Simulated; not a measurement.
Take Mg₂Ge in the anti-fluorite structure (space group Fm-3m, No. 225; a = 6.421 Å) as the base.

Structures relaxed with DFT with PBE, PAW potentials and a 420 eV plane-wave cutoff, scalar-relativistic without spin-orbit coupling.

Base:

Simulated powder pattern, Cu Kα1, λ = 1.54056 Å (kinematic, ideal powder, no thermal factors, no anomalous dispersion; the 14 strongest lines at most, above 2 %, up to 2θ = 90°):

```
2θ (°)  I/Imax (%)    hkl
------  ----------  -----
23.98           89  (111)
27.76          4.5  (200)
39.67          100  (220)
46.89           44  (311)
57.35           17  (400)
63.05           18  (331)
71.98           32  (422)
77.12           13  (511)
85.47          9.9  (440)
```

The change: a hydrostatic pressure of 7.5 GPa.

### Question
How do the reflections move or split?

### Answer

Simulated powder pattern, Cu Kα1, λ = 1.54056 Å (kinematic, ideal powder, no thermal factors, no anomalous dispersion; the 14 strongest lines at most, above 2 %, up to 2θ = 90°):

| 2θ (°) | I/Imax (%) | hkl |
|---|---|---|
| 24.96 | 91 | (111) |
| 28.90 | 4.6 | (200) |
| 41.33 | 100 | (220) |
| 48.89 | 43 | (311) |
| 59.88 | 16 | (400) |
| 65.90 | 17 | (331) |
| 75.37 | 32 | (422) |
| 80.84 | 13 | (333) |
| 89.80 | 10.0 | (440) |

The indices refer to the base's conventional cell; one index is shown for lines that coincide.

Load acts through the strain it causes; cell and atoms are relaxed under it. Whether these cells are dynamically stable was not tested. No other phases were tried under pressure.
